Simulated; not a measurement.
For BP (model structure, started from the CdTe type, P6₄22, No. 181, 6 atoms in the cell), PBE-D3(BJ) (PAW) gives:

| Property | Value |
|---|---|
| lattice parameter a | 3.247 Å |
| lattice parameter c | 6.923 Å |
| cohesive energy | 5.15 eV/atom |
| band gap | 0.00 eV |

**Question.** What does r²SCAN (plane waves, PAW) give for the same quantities?

**Answer.** 
- lattice constant a: 3.276 Å (goes up by 0.9 %)
- lattice parameter c: 7.005 Å (goes up by 1.2 %)
- cohesive energy: 4.72 eV/atom (drops by 0.43 eV/atom)
- band gap: 0.23 eV (rises by 0.23 eV)

Changes are worked out from the printed values.

Unless a cell is named, each level is at its own relaxed cell (PBE-D3(BJ) 10.54, r²SCAN 10.85 Å³/atom).

A gap of zero means that the bands touch or overlap. Density-functional gaps are differences of (generalised) Kohn–Sham levels.

The program's density-functional and Hartree–Fock values are scalar-relativistic unless marked +SOC, with PAW data made under PBE.

A model structure was made by putting elements into a prototype or built by hand; it is no filed structure, need not be a known phase, and can be a saddle point held by its symmetry.
